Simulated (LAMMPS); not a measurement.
An MD run on a melt made from Si (diamond structure), 216 atoms, at 2110 K and 0 GPa, brought to that temperature within a few picoseconds.

Method: MD with a machine-learned potential, pair style snap, file Si_Zuo_JPCA2020.snap; code LAMMPS.

- state found = liquid
- density = 2.362 ± 0.005 g/cm³
- volume per atom = 19.75 ± 0.04 Å³
- enthalpy per atom = -4.474 ± 0.002 eV
- first peak of g(r) = 2.45 Å, height 2.1
- coordination number = 7.17 (counted to 3.34 Å)
- self-diffusion coefficient of Si (not corrected for cell size; error set to 5 % at least) = (3.3 ± 0.2) × 10^-4 cm²/s
- mean frequency of the velocity spectrum = 5.1 THz
- cost = roughly 70 core-minutes

Potential: file Si_Zuo_JPCA2020.snap of the LAMMPS distribution; its header cites Y. Zuo, C. Chen, X, Li, Z. Deng, Y. Chen, J. Behler, G. Csányi, A. V. Shapeev, A. P. Thompson, M. A. Wood, S. P. Ong, "Performance and Cost Assessment of Machine Learning Interatomic Potentials" J. Phys. Chem. A 124, 4, 731-745 (2020).

Caution: enthalpy drifts somewhat during the short constant-pressure average, so the density and enthalpy may be off by more than their sampling errors.

States go by the mean squared displacement: a species diffuses where it passes 1.5 Å², still rises and gives D over 1e-6 cm²/s; a crystal has left its structure where atoms lie 0.35 Å off their sites on average or a cubic box changes its shape by 3 %.

Errors shown are sampling errors alone.

| r (Å) | g(r) |
|---|---|
| 1.940 | 0.000 |
| 1.980 | 0.031 |
| 2.020 | 0.059 |
| 2.060 | 0.091 |
| 2.100 | 0.313 |
| 2.140 | 0.455 |
| 2.180 | 0.638 |
| 2.220 | 1.10 |
| 2.260 | 1.40 |
| 2.300 | 1.60 |
| 2.340 | 1.77 |
| 2.380 | 2.02 |
| 2.420 | 2.01 |
| 2.460 | 2.12 |
| 2.500 | 2.11 |
| 2.540 | 1.83 |
| 2.580 | 1.70 |
| 2.620 | 1.57 |
| 2.660 | 1.45 |
| 2.700 | 1.37 |
| 2.740 | 1.33 |
| 2.780 | 1.25 |
| 2.820 | 1.03 |
| 2.860 | 1.13 |
| 2.900 | 0.998 |
| 2.940 | 0.965 |
| 2.980 | 0.869 |
| 3.020 | 0.979 |
| 3.060 | 0.899 |
| 3.100 | 0.818 |
| 3.140 | 0.844 |
| 3.180 | 0.871 |
| 3.220 | 0.894 |
| 3.260 | 0.865 |
| 3.300 | 0.800 |
| 3.340 | 0.850 |
| 3.380 | 0.892 |
| 3.420 | 0.821 |
| 3.460 | 0.784 |
| 3.500 | 0.944 |
| 3.540 | 0.960 |
| 3.580 | 0.927 |
| 3.620 | 1.06 |
| 3.660 | 0.983 |
| 3.700 | 0.964 |
| 3.740 | 1.06 |
| 3.780 | 1.06 |
| 3.820 | 0.969 |
| 3.860 | 1.08 |
| 3.900 | 1.04 |
| 3.940 | 1.02 |
| 3.980 | 1.06 |
| 4.020 | 1.06 |
| 4.060 | 1.07 |
| 4.100 | 1.08 |
| 4.140 | 1.07 |
| 4.180 | 1.01 |
| 4.220 | 1.05 |
| 4.260 | 1.07 |
| 4.300 | 1.06 |
| 4.340 | 0.984 |
| 4.380 | 1.06 |
| 4.420 | 0.973 |
| 4.460 | 0.974 |
| 4.500 | 0.949 |
| 4.540 | 0.987 |
| 4.580 | 1.01 |
| 4.620 | 0.990 |
| 4.660 | 1.01 |
| 4.700 | 1.01 |
| 4.740 | 0.936 |
| 4.780 | 0.954 |
| 4.820 | 0.934 |
| 4.860 | 1.02 |
| 4.900 | 0.997 |
| 4.940 | 0.945 |
| 4.980 | 0.985 |
| 5.020 | 0.991 |
| 5.060 | 1.01 |
| 5.100 | 0.954 |
| 5.140 | 0.919 |
| 5.180 | 1.01 |
| 5.220 | 0.984 |
| 5.260 | 0.920 |
| 5.300 | 1.03 |
| 5.340 | 0.987 |
| 5.380 | 0.995 |
| 5.420 | 0.959 |
| 5.460 | 0.973 |
| 5.500 | 1.01 |
| 5.540 | 0.998 |
| 5.580 | 1.03 |
| 5.620 | 0.966 |
| 5.660 | 0.974 |
| 5.700 | 1.02 |
| 5.740 | 1.01 |
| 5.780 | 0.987 |
| 5.820 | 1.04 |
| 5.860 | 1.01 |
| 5.900 | 1.06 |
| 5.940 | 0.983 |
